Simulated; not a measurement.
Consider the reaction energy. Reaction: NbB2 (P6/mmm) + 2 Si (diamond) → NbSi2 (P6₂22) + 2 B (R-3m). The sign is products less reactants.

NbSi2 (P6₂22), 9 atoms in the cell; spin state with PBE: run without spin, k-point mesh 12×12×6 on the run's own vectors.
Space group P6₂22 (No. 180); a = b = 4.8121 Å, c = 6.6149 Å, α = β = 90.00°, γ = 120.00°

```tsv
atom	site	symmetry	x	y	z
Nb	3d	222	0.5000	0.0000	0.5000
Si	6j	..2	0.3185	0.1593	0.1667
```

B (R-3m), 12 atoms in the cell, k-point mesh 8×8×8 on the run's own vectors. Conventional cell: a = b = 4.899 Å, c = 12.546 Å, α = β = 90.00°, γ = 120.00°.

NbB2 (P6/mmm), 3 atoms in the cell; spin state with PBE: run without spin, k-point mesh 12×12×10 on the run's own vectors.
```xyz
3
Lattice="3.1075 0.0000 0.0000 -1.5538 2.6912 0.0000 0.0000 0.0000 3.3304" Properties=species:S:1:pos:R:3 pbc="T T T"
Nb     0.0000     0.0000     0.0000
B      0.0000     1.7941     1.6652
B      1.5538     0.8971     1.6652
```

Si (diamond, Fd-3m), 2 atoms in the cell, k-point mesh 10×10×10 on the run's own vectors. Conventional cell: a = 5.4700 Å, b = 5.4700 Å, c = 5.4700 Å, α = 90.00°, β = 90.00°, γ = 90.00°.

Computed with an electronic-structure code (plane waves, PAW), the program's default PAW set, cutoff 420 eV. The structures are at rest with PBE. Neutral cells; Fermi-Dirac smearing of at most 0.05 eV in the solids, energies taken to zero width. A dispersion term (D3(BJ), or D4 for r2SCAN) was computed beside these levels and is taken off wherever the name lacks it. Nuclei at rest; no vibrational terms. Cells are local rest points, mostly with their start's symmetry.

Give the value at the level PBE.

0.52 eV, for NbB2 (P6/mmm) + 2 Si (diamond) → NbSi2 (P6₂22) + 2 B (R-3m).

The program is an electronic-structure code.
